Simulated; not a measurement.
V_Al+V_N in wurtzite AlN (start: the Al site; N 1.90 Å away; 192-site cell, 2×2×1 shifted sampling), charge +1. Method: PBE, PAW (plane waves to 420 eV).

- total energy of the defect cell = -87804.7722 eV
- total energy of the perfect cell = -88728.3071 eV
- μ(Al) in fcc Al, atoms added −1 = -537.5045 eV
- μ(N) in N2 molecule in a box, atoms added −1 = -384.0131 eV
- Δμ(Al), Al-rich = 0.000 eV
- Δμ(N), Al-rich = -2.736 eV
- valence-band maximum on the cell's zero = 6.946 eV
- image correction with alignment = 0.013 eV
- Fermi level above the maximum = 2.40 eV

Q: Work out the formation energy.

A: E_f = E(defect) − E(perfect) − Σ n μ + q (E_VBM + E_F) + E_corr = 923.535 − (924.254) + (9.346) + (0.013) = 8.64 eV.
